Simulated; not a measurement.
Structure of amorphous Zr20O41Mg (periodic cell):

```yaml
crystal:
  lattice:
    - [9.14932, -0.10789, -0.19758]
    - [-0.10789, 9.55767, -0.32252]
    - [-0.19758, -0.32252, 9.10041]
  atoms:
    - { symbol: Zr, position: [0.44959, 0.01432, 0.64736] }
    - { symbol: Zr, position: [0.78756, 0.67143, 0.25532] }
    - { symbol: Zr, position: [0.34048, 0.78278, 0.37840] }
    - { symbol: Zr, position: [0.04368, 0.00979, 0.24772] }
    - { symbol: Zr, position: [0.73466, 0.05468, 0.37644] }
    - { symbol: Zr, position: [0.46705, 0.49075, 0.18656] }
    - { symbol: Zr, position: [0.38334, 0.17286, 0.28648] }
    - { symbol: Zr, position: [0.87502, 0.35511, 0.14178] }
    - { symbol: Zr, position: [0.78600, 0.11150, 0.78491] }
    - { symbol: Zr, position: [0.53787, 0.89570, 0.03486] }
    - { symbol: Zr, position: [0.53065, 0.33898, 0.59228] }
    - { symbol: Zr, position: [0.17261, 0.66411, 0.05427] }
    - { symbol: Zr, position: [0.14204, 0.44000, 0.37071] }
    - { symbol: Zr, position: [0.24841, 0.58224, 0.72549] }
    - { symbol: Zr, position: [0.11845, 0.16531, 0.60090] }
    - { symbol: Zr, position: [0.92189, 0.43578, 0.74381] }
    - { symbol: Zr, position: [0.18424, 0.98424, 0.89962] }
    - { symbol: Zr, position: [0.01440, 0.82292, 0.57312] }
    - { symbol: Zr, position: [0.63484, 0.67646, 0.60085] }
    - { symbol: Zr, position: [0.84787, 0.78954, 0.92314] }
    - { symbol: O, position: [0.93259, 0.50115, 0.32867] }
    - { symbol: O, position: [0.04636, 0.87959, 0.03997] }
    - { symbol: O, position: [0.55670, 0.65798, 0.35071] }
    - { symbol: O, position: [0.25369, 0.59196, 0.25972] }
    - { symbol: O, position: [0.09711, 0.36471, 0.15108] }
    - { symbol: O, position: [0.20335, 0.96776, 0.65175] }
    - { symbol: O, position: [0.41900, 0.28954, 0.11175] }
    - { symbol: O, position: [0.15002, 0.18220, 0.83987] }
    - { symbol: O, position: [0.59041, 0.19899, 0.74596] }
    - { symbol: O, position: [0.60027, 0.22539, 0.41425] }
    - { symbol: O, position: [0.15876, 0.20024, 0.37704] }
    - { symbol: O, position: [0.17331, 0.66489, 0.53582] }
    - { symbol: O, position: [0.38221, 0.38814, 0.38081] }
    - { symbol: O, position: [0.84871, 0.31566, 0.91413] }
    - { symbol: O, position: [0.83283, 0.89251, 0.24956] }
    - { symbol: O, position: [0.67012, 0.73298, 0.06633] }
    - { symbol: O, position: [0.35986, 0.80378, 0.14058] }
    - { symbol: O, position: [0.22488, 0.07388, 0.12535] }
    - { symbol: O, position: [0.11259, 0.40863, 0.60255] }
    - { symbol: O, position: [0.73809, 0.99231, 0.95262] }
    - { symbol: O, position: [0.12331, 0.84349, 0.34950] }
    - { symbol: O, position: [0.35461, 0.53115, 0.99836] }
    - { symbol: O, position: [0.71985, 0.47189, 0.63284] }
    - { symbol: O, position: [0.41240, 0.98459, 0.87139] }
    - { symbol: O, position: [0.90386, 0.23392, 0.64452] }
    - { symbol: O, position: [0.82000, 0.73495, 0.48262] }
    - { symbol: O, position: [0.93806, 0.63799, 0.07528] }
    - { symbol: O, position: [0.87203, 0.17328, 0.24296] }
    - { symbol: O, position: [0.96445, 0.02045, 0.47727] }
    - { symbol: O, position: [0.38885, 0.99180, 0.41494] }
    - { symbol: O, position: [0.95267, 0.94311, 0.77109] }
    - { symbol: O, position: [0.67832, 0.99594, 0.58549] }
    - { symbol: O, position: [0.68809, 0.46969, 0.16716] }
    - { symbol: O, position: [0.11358, 0.49205, 0.87884] }
    - { symbol: O, position: [0.44687, 0.52836, 0.66394] }
    - { symbol: O, position: [0.22694, 0.75587, 0.85749] }
    - { symbol: O, position: [0.93262, 0.66448, 0.74657] }
    - { symbol: O, position: [0.34895, 0.20794, 0.60884] }
    - { symbol: O, position: [0.44487, 0.79577, 0.58519] }
    - { symbol: O, position: [0.56569, 0.03170, 0.20764] }
    - { symbol: O, position: [0.65330, 0.76881, 0.79429] }
    - { symbol: Mg, position: [0.23202, 0.33131, 0.98514] }
```

Methods: PBE, scalar-relativistic without spin-orbit coupling; r2SCAN, scalar-relativistic without spin-orbit coupling; HSE06, scalar-relativistic without spin-orbit coupling. Neutral PBE cell, which sets geometry, pressure and energy: sampling: a 2×2×2 Γ-centred mesh; Fermi-Dirac width 0.02 eV; no spin polarisation. Exact exchange is cut at the faces of this 9 Å cell, which leaves hybrid gaps a finite-size error.

Preparation: random packing, a CHGNet melt and quench, and a DFT relaxation. O atoms were pushed apart during the dynamics, to hinder bonds among them. The hot cell started wider than the set density and was brought back towards it in steps. It is the lowest in DFT energy of 2 quenches. It is a model cell: composition and starting density were chosen by hand, and all elements were melted together. No dispersion term was used. Cooling ran many orders faster than in experiment, which tends to leave more defects and strain. A cell of this size samples the disorder only roughly. The volume was held where the preparation left it and the shape relaxed. Cycles of charging lowered its energy after that relaxation.

### Question
Give the pressure, the energy against reference phases and the spacing of the highest filled and lowest empty levels.

### Answer

- Pressure on a 2×2×2 Γ-centred mesh: -2.39 GPa
- Largest force and stress component on that mesh (the relaxation ran on the zone centre alone): 0.11 eV/Å and 2.9 GPa
- Energy relative to monoclinic ZrO2 + rock-salt MgO (lowest mix at this level among the phases computed, not always the ambient ones): 0.148 eV/atom
- Level gap on a 2×2×2 Γ-centred mesh (PBE): 3.46 eV
- Level gap at the zone centre (PBE): 3.54 eV
- Level gap at the zone centre (r2SCAN): 4.01 eV
- Level gap at the zone centre (HSE06): 5.12 eV
- Distance between the nearest levels spread over more than a fifth of the atoms or a third of the atoms of their main element (six at least) (PBE, zone centre): 3.86 eV

### Question
At PBE and the zone centre, how localised are the states just below and above the Fermi level (participation number: the atoms over which a state spreads)?

### Answer
The highest filled state is spread over 5.2 atoms' worth, largest on O35, with weights by element (charge in smoothed Voronoi cells) O 0.95, Zr 0.05, Mg 0.00. The lowest empty state is spread over 23.1 atoms' worth, largest on Zr12, with weights by element (charge in smoothed Voronoi cells) Zr 0.67, O 0.33, Mg 0.00.

At PBE the levels at the filled edge of the gap are localised (band-tail or defect states), and the nearest spread-out levels lie 3.9 eV apart at the zone centre.

Cut-offs for bonds: Zr-Zr 3.41 Å, Zr-O 2.58 Å, Zr-Mg 3.30 Å, O-O 1.58 Å, O-Mg 2.48 Å, Mg-Mg 3.19 Å. Two cations that share two anions don't count as bonded, nor two that share one unless they lie closer than Zr-Zr 3.32 Å, Zr-Mg 3.21 Å, Mg-Mg 3.10 Å.

Added carriers, by PBE, scalar-relativistic without spin-orbit coupling on the zone centre alone. Charged cells keep the cell fixed and stand in a uniform background, with no image correction, at a width of 0.01 eV; where the count is odd the moment is locked at 1 μB, unless the neutral cell bore moments. Each starts from the undistorted neutral geometry alone. PBE's self-interaction favours spread-out carriers, so it can miss traps that a hybrid finds.

### Question
What happens at PBE when the cell takes an extra electron and the atoms relax?

### Answer
Relaxation lowers the charged cell by 0.11 eV. The largest moves are O56 0.13 Å, O57 0.12 Å, O61 0.12 Å, O42 0.11 Å. The level that holds the added charge spreads over 16.1 atoms' worth, most on Zr12 (weight 0.18): a partly localised carrier. Bonds formed: Zr14-O42. Made neutral again at that geometry, the cell lies +0.18 eV from the neutral start.

### Question
What happens at PBE when the cell takes a hole and the atoms relax?

### Answer
Relaxation lowers the charged cell by 0.29 eV. The largest moves are O36 0.26 Å, O61 0.18 Å, Zr2 0.14 Å, O35 0.12 Å. The level that was emptied spreads over 3.5 atoms' worth, most on O35 (weight 0.46): a localised (trapped) carrier, which neighbours of that atom can share. No bond crosses its cut-off with a change of over 0.15 Å (metal-metal contacts aside). Made neutral again at that geometry, the cell lies +0.77 eV from the neutral start.
